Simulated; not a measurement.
A user runs the unnamed code on a (110) slab of AlN (cut from a parent of space group no. 186; 20 atoms in the cell) and asks whether the run is sound. The aim is a self-consistent single point with DFT, PBE, plane waves, PAW files.

Cell that was meant: a = 4.9472 Å, b = 5.3436 Å, c = 20.2572 Å, α = 90.00°, β = 90.00°, γ = 90.00°.

Part of the input:

Unnamed-code input:
```yaml
    - { symbol: N, position: [0.619290, 0.250000, 0.577222] }
    - { symbol: N, position: [0.119290, 0.083333, 0.654444] }
    - { symbol: N, position: [0.619290, 0.750000, 0.654444] }
basis:
  ecutwfc: 105.0
kpoints:
  mp_grid: { grid: [4, 3, 1] }
hamiltonian:
```

The program printed (abridged):

```
   [... lines left out ...]
Bands: 60, of which v1, the nominal top of the filled ones, is band 40 counted from 1 (39 counted from 0)
Symmetry: 4 space group operations
Space group: Pmc21 (ITA 26), of the structure as read, at distance tolerance 8.1e-5 Å
k-points: 6 of 12 (time reversal used)
Initial density: superposition of atomic densities (neutral atoms: chi_scale 0, normalization atom)
Initial wavefunctions: pseudopotential atomic-orbital guess
Eigensolver: davidson
Functional: x = pbe(κ = 0.804, μ = 0.2195149727645171), c = pbe(β = 0.06672455060314922)
SCF iter   1: F=—  HF=-9056.915202 eV  |F-HF|=—  |Δ(HF+E_count)|=         —  Δρ=1.26e-1  dr2=4.26e1  ethr=3.10e-3  ⟨swp⟩=11.8  Hψ=2283  notcnv=0  defer=15
all-band conjugate gradients solve this SCF's bands
preconditioner: auto → Resta (q_TF=auto, 1.987 Å⁻¹)
   [... lines left out ...]
SCF 1 converged in 10 iterations: F = -9043.217574 eV  dr2 = 6.94e-8
the forces of this run sum to 8.680e-2 eV/Å along one axis, over √20 times 1.000e-2 eV/Å (the walk's relax.f_tol, or that key's default on a run that moves no …
Stability not checked (fill_not_monotonic)
Free energy (F): -9043.217574 eV
Internal energy: -9043.218993 eV  (E = F + TS)
E sigma→0 (E₀):  -9043.218047 eV
Entropy (-TS):   0.001419 eV (0.071 meV/atom)
Fermi energy:    0.562984 eV
   [... lines left out ...]
  atom  20  N      0.37936501    -0.25998751     0.40171202
--- Stress (GPa, compression-positive) ---
       -3.323688       0.000000       0.000000
        0.000000      -0.834056       0.000000
        0.000000       0.000000      -1.242298
  P = ⅓ Tr σ = -1.8000 GPa (-18.000 kbar)
  The stress holds the Pulay correction. Without it, at fixed plane waves, as pw.x and ABINIT print it: P = -60.8116 GPa
```

Is anything amiss in this input, and did it matter?

The run is not sound. The fault is a basis or grid far too coarse for these potentials. The error of an incomplete plane-wave basis or grid does not cancel at such settings. To fix it, restore the cutoff that the potentials need and check convergence. The run converged in 10 iterations without an error; against the sound input the free energy rises by 9.52 eV/atom and the largest force goes from 2.193 to 1.546 eV/Å.

An input that runs soundly differs in these lines (not the only fix; some lines may just follow from the change or write a value another way):
```diff
-basis:
-  ecutwfc: 105.0
```

With that input, the run converged in 11 iterations: free energy E − TS (on the zero of these files) -9233.7007 eV; top of the valence band (on the code's own zero) -0.09 eV; gap on the k-point mesh 1.83 eV; pressure averaged over the cell with its vacuum -0.71 GPa; largest force (vector length) 2.193 eV/Å (DFT, PBE, plane waves, PAW files).

On the sound input: the starting cell comes from a database of computed structures (which also holds hypothetical and non-ambient phases and stackings), without a prior relaxation at this level. The slab is cut from that crystal, and its faces are unrelaxed. Its lattice was rescaled in the plane by a random factor within 2.5 % of one. Spin polarisation is off, though cut faces can carry moments; a gap of a slab can lie between surface states. Forces in this geometry exceed 1 eV/Å.
